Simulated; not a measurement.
## Mg2Sn under a change: uniaxial strain ε_xx = −2.13 %

The reference is Mg$_{2}$Sn (space group Fm-3m, No. 225; a = 6.816 Å). Axes: x, y, z lie along the cube axes.

One thing is altered: the cell is compressed by 2.13 % along x with no lateral relaxation, atoms relaxed at fixed cell.

Method: PBE, spin-orbit coupling left out. Γ-centred 12×12×12 mesh, Fermi–Dirac width 0.05 eV.

```tsv
quantity	base	changed	shift
volume per atom	26.39 Å³	25.83 Å³	-0.56 Å³
space group	Fm-3m (No. 225)	I4/mmm (No. 139)	–
shortest interatomic distance	2.951 Å	2.931 Å	-0.0208 Å
energy relative to the base (free energy F)	0 meV/atom	+2.7 meV/atom	+2.7 meV/atom
pressure (mean of the normal stresses, compression positive)	0.0 GPa	0.9 GPa	+0.9 GPa
band gap	zero	zero	–
stress (xx, yy, zz, yz, xz, xy; compression positive) (rough)	–	(1.6, 0.6, 0.6, 0.0, 0.0, 0.0) GPa	–
```

Without a gap, meshes like the base's 12×12×12 leave anisotropic stresses uncertain by several tenths of a GPa, and small strain energies with them. Stability against distortions was not tested.
